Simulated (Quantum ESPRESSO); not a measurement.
## Short convergence ladders for BaAlGeH (P3m1, 4 atoms in the cell)

```
CELL_PARAMETERS angstrom
      4.36041     0.00000     0.00000
     -2.18020     3.77622     0.00000
      0.00000     0.00000     5.22380
ATOMIC_POSITIONS crystal
  Ba 0.33333 0.66667 0.10859
  Al 0.00000 0.00000 0.64135
  Ge 0.66667 0.33333 0.55274
  H  0.00000 0.00000 0.97289
```

Base method: PBEsol, PseudoDojo standard norm-conserving (PBESOL) pseudopotentials (plane waves; Quantum ESPRESSO 7.5).

Base settings: ecutwfc = 80 Ry; occupations = fixed; potentials = {Ba: Ba.upf, Al: Al.upf, Ge: Ge.upf, H: H.upf}; K_POINTS = automatic 3 3 2 0 0 0; nbnd = 18; conv_thr = 1e-10 Ry.

The count of work is k-points × plane waves × bands × iterations; it is no time. Core times come from one kind of shared machine, to one figure; runs under 30 s give none.

**The cutoff for the base's potential files**

The second cell is the first with its lattice scaled by 0.98.

The mesh stays at the base's, so the ladder's end is converged at best in this setting alone.

Only quantities that move along the ladder and can be compared are tabulated; the gap is left out on so coarse a mesh.

| ecutwfc | free energy less the last step's (meV/atom) | energy of the compressed cell less the first (meV/atom) | pressure (GPa) | largest difference of a force vector from the last step's (eV/Å) | count of work / last |
|---|---|---|---|---|---|
| 36 Ry | 15151.30 | -123.24 | -376.06 | 0.236 | 0.11 |
| 56 Ry | 332.75 | 8.84 | -25.40 | 0.002 | 0.21 |
| 68 Ry | 8.07 | -1.84 | -2.83 | 0.001 | 0.28 |
| 120 Ry | 0.17 | -1.85 | -1.81 | 0.000 | 0.65 |
| 160 Ry | 0.00 | -1.86 | -1.82 | 0.000 | 1.0 |

Coarsest ecutwfc that holds the free energy within 2 meV/atom of the last step, with all finer ones: 120 Ry; the step before is off by 8.1 meV/atom.

Coarsest ecutwfc that holds the forces within 0.02 eV/Å of the last step, with all finer ones: 56 Ry, at 0.21 of the last step's count of work; the step before is off by 0.24 eV/Å.

Coarsest ecutwfc that holds the energy of the compressed cell less the first within 0.5 meV/atom of the last step, with all finer ones: 68 Ry, at 0.28 of the last step's count of work; the step before is off by 11 meV/atom.

The energy difference between the two cells stays within 1 meV/atom of the last step's from 68 Ry on, the total only from 120 Ry on: much of the error is common to both cells and cancels.

At the lowest cutoff the pressure lies 374 GPa under the last step's, the usual sign of Pulay stress in an incomplete plane-wave basis.

**The relaxed cell against the cutoff**

On BaAlGeH (P3m1, 4 atoms in the cell): atoms on their sites.

In this ladder: calculation = vc-relax; tprnfor = default; tstress = default.

The mesh stays at the base's, so the ladder's end is converged at best in this setting alone.

Only quantities that move along the ladder and can be compared are tabulated; the gap is left out on so coarse a mesh.

| ecutwfc | relaxed volume (Å³/atom) | relaxation steps | core time / last (rough) |
|---|---|---|---|
| 40 Ry | 13.592 | 11 | 0.10 |
| 48 Ry | 16.181 | 15 | 0.1 |
| 56 Ry | 18.442 | 15 | 0.2 |
| 68 Ry | 20.275 | 14 | 0.3 |
| 80 Ry | 20.428 | 15 | 0.3 |
| 96 Ry | 20.427 | 15 | 0.5 |
| 120 Ry | 20.428 | 15 | 0.6 |
| 160 Ry | 20.427 | 15 | 1 |

Coarsest ecutwfc that holds the relaxed volume within 0.02 Å³/atom of the last step, with all finer ones: 80 Ry, at about 0.3 of the last step's time; the step before is off by 0.15 Å³/atom.

At the lowest cutoff the cell relaxes to a volume 33 % smaller than at the highest.

On the base run: the starting cell comes from a database of computed structures (which also holds hypothetical and non-ambient phases and stackings), without a prior relaxation at this level. Its lattice was rescaled by up to half a per cent. One atom was moved a little off its site on purpose.
